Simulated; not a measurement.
**A computed series for hypothetical P6_3/mmc SiSe2: stacking variants**

Start from SiSe2 in the 2H-MoS2 type structure (space group P6_3/mmc, No. 194; a = 3.440 Å, c = 11.034 Å; a hypothetical phase, not in the database extracts checked; layered, stacked along the Cartesian z axis).

Each stacking is fully relaxed; a/√3 is a third of the long diagonal of a hexagonal layer's cell, and shifts in brackets are in units of the in-plane vectors.

Computed with PBEsol-D3(BJ), PAW, 420 eV (scalar-relativistic without spin-orbit coupling).

Notes on the quantities. energy relative to the base: σ→0; to 0.01 eV only: unlike meshes or grids.

```tsv
variant	shortest interatomic distance	energy relative to the base
base	2.530 Å	0.00 eV/atom
two layers a cell, second shifted by a/√3 one way, start P-6m2	2.528 Å	+0.01 eV/atom
one layer a cell, next layer shifted by a/√3 one way, start R3m	2.519 Å	0.00 eV/atom
two layers a cell, second turned by 180° and shifted by a/√3 the other way, start P6_3/mmc	2.538 Å	0.00 eV/atom
one layer a cell, next layer not shifted, start P-6m2	2.541 Å	+0.09 eV/atom
```

Whether these cells are dynamically stable was not tested. All final runs are without spin polarisation.
